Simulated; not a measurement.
hcp Ru (1 0 0) on corundum (1 1 0), one O vacancy in the substrate at each interface (film strained to the substrate, started from cuts of the bulks and a machine-learned relaxation; slabs Al24O28 and Ru24, which can lie off the formulas)

A periodic stack without vacuum, hcp Ru (1 0 0) on corundum (1 1 0), one O vacancy in the substrate at each interface (film strained to the substrate, started from cuts of the bulks and a machine-learned relaxation; slabs Al24O28 and Ru24, which can lie off the formulas): substrate slab Al24O28, film Ru24, surface cells [[-1, -1], [0, -1]] and [[1, -1], [3, 0]], film strained by +1.9 and +2.0 %, outermost planes Al/Al and Ru/Ru as cut, which need not be the usual terminations and can put a slab off its formula.

The start was prepared with a machine-learned potential, and the result is one local minimum, with the in-plane cell held and forces under 0.04 eV/Å; the film can end far from its bulk form.

Level of theory: PBE (plane waves to 420 eV, PAW). Scalar-relativistic, without spin–orbit coupling; the runs are not spin-polarised; PBE gaps are too small against experiment. Its k-point mesh 6×4×1, Fermi–Dirac width 0.05 eV.

- interface area = 36.4 Å²
- period = 23.69 Å
- heights between the nearest atoms of the two slabs at the two interfaces = 1.64 and 1.32 Å
- Al–Ru contacts across the interfaces within 1.22 times the sum of covalent radii = 25, mean 2.68 Å
- hole barrier (PBE, at the middle of a substrate layer that carries a field) = 3.74 eV
- electron barrier (PBE, at the middle of a substrate layer that carries a field) = 2.11 eV
- slope of the mean potential energy in the substrate = +7.2 MV/cm × e

```
Al6Ru6O7
1.0
    5.18019     0.00413    -0.12137
    4.46478     7.02651     0.28845
   -1.91961     1.95091    23.89188
Al O Ru
24 28 24
Direct
  0.90261   0.62749   0.03762
  0.46005   0.20664   0.01081
  0.82080   0.33842   0.03830
  0.20178   0.84259   0.03188
  0.97154   0.10747   0.14084
  0.48732   0.60153   0.14059
  0.90049   0.79550   0.14912
  0.35738   0.30360   0.13890
  0.07680   0.54700   0.24541
  0.56435   0.05713   0.24319
  0.95318   0.25798   0.24289
  0.45957   0.75985   0.24425
  0.16195   0.00659   0.34559
  0.66050   0.50482   0.34508
  0.04446   0.71395   0.34534
  0.55190   0.20706   0.34572
  0.24323   0.45992   0.44542
  0.75461   0.96481   0.45042
  0.14067   0.15876   0.44705
  0.63301   0.66523   0.44568
  0.32914   0.91125   0.54855
  0.85649   0.41256   0.54843
  0.22484   0.60788   0.54643
  0.59277   0.18777   0.55833
  0.60590   0.24600   0.07866
  0.13334   0.57119   0.11096
  0.12670   0.87487   0.11033
  0.12114   0.22775   0.10289
  0.58986   0.61236   0.06997
  0.69293   0.34497   0.17246
  0.70530   0.68980   0.18016
  0.23100   0.01787   0.21174
  0.23281   0.32390   0.21138
  0.23733   0.67020   0.20585
  0.69459   0.03568   0.17152
  0.79136   0.79516   0.27388
  0.79648   0.13781   0.28207
  0.32945   0.46785   0.31419
  0.32562   0.77661   0.31382
  0.31812   0.12722   0.30503
  0.79217   0.48887   0.27398
  0.88408   0.24637   0.37550
  0.88708   0.59050   0.38320
  0.42079   0.92285   0.41517
  0.41894   0.22897   0.41568
  0.40574   0.58030   0.40654
  0.88112   0.94249   0.37629
  0.96584   0.70004   0.47641
  0.00088   0.03329   0.48560
  0.50976   0.67027   0.51637
  0.49585   0.03930   0.51026
  0.96208   0.39377   0.47521
  0.10999   0.12301   0.62748
  0.15726   0.44113   0.62929
  0.11211   0.79238   0.62901
  0.65670   0.09878   0.66302
  0.65726   0.44368   0.65965
  0.65593   0.76985   0.66019
  0.21265   0.90789   0.72507
  0.21103   0.24021   0.72501
  0.21368   0.57421   0.72418
  0.74545   0.88780   0.75740
  0.73832   0.22688   0.75657
  0.73880   0.55995   0.75667
  0.30287   0.69308   0.82554
  0.30291   0.02401   0.82362
  0.29824   0.36194   0.82463
  0.83197   0.67851   0.85790
  0.83134   0.01186   0.85642
  0.82752   0.34544   0.85697
  0.39004   0.48544   0.92226
  0.38376   0.81303   0.92172
  0.38472   0.14376   0.91631
  0.93643   0.45992   0.95362
  0.89575   0.80799   0.95407
  0.91384   0.13385   0.95522
```
